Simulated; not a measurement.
A short convergence ladder for FeTe (P4/nmm, 4 atoms in the cell)

```
CELL_PARAMETERS angstrom
      3.64504     0.00000     0.00000
      0.00000     3.64504     0.00000
      0.00000     0.00000     6.49497
ATOMIC_POSITIONS crystal
  Fe 0.50000 0.50000 0.00000
  Fe 0.00000 0.00000 0.00000
  Te 0.00000 0.50000 0.72031
  Te 0.50000 0.00000 0.27969
```
Moments meant for the start (each program seeds them in its own way; μB, in the order of the atoms Fe Fe Te Te): 4.0 4.0 0.0 0.0.

Base method: LDA (PW92), default PAW files made with PBE (plane waves).

Base settings: basis.ecutwfc = 30.9 Ry; kpoints.mp_grid.grid = 7 7 3; hamiltonian.xc = lda; hamiltonian.pseudopotentials = {kind: paw} (the program's default PAW files); magnetization.spin_polarized = true; scf.occupations.method = fermi_dirac; scf.occupations.width = 0.0073 Ry.

**The force threshold of a relaxation**

On FeTe (P4mm, 4 atoms in the cell): one atom moved by 0.15 angstrom.

In this ladder: relax = atoms.

The mesh stays at the base's, so the ladder's end is converged at best in this setting alone.

Only quantities that move along the ladder and can be compared are tabulated.

```tsv
relax.f_tol	free energy less the last step's (meV/atom)	largest force left (eV/Å)	relaxation steps
0.2 eV/Å	0.16	0.1089	3
0.1 eV/Å	0.00	0.0066	3
0.05 eV/Å	0.00	0.0127	3
0.03 eV/Å	0.01	0.0169	3
0.02 eV/Å	0.01	0.0187	4
0.01 eV/Å	0.00	0.0009	4
0.005 eV/Å	0.00	0.0009	4
0.002 eV/Å	0.00	0.0010	5
0.001 eV/Å	0.00	0.0008	5
```

Coarsest relax.f_tol that holds the free energy within 0.05 meV/atom of the last step, with all finer ones: 0.1 eV/Å; the step before is off by 0.16 meV/atom.

Coarsest relax.f_tol that holds the largest force left within 0.02 eV/Å of the last step, with all finer ones: 0.1 eV/Å; the step before is off by 0.11 eV/Å.

On the base run: the starting cell comes from a database of computed structures (which also holds hypothetical and non-ambient phases and stackings), without a prior relaxation at this level. Its lattice was rescaled by up to half a per cent. The magnetic order is the one reached from the typed start; others were not searched systematically. In the base run, with a pressure of about -6 GPa the cell is away from its equilibrium volume at this level.

Keys are those of the program.
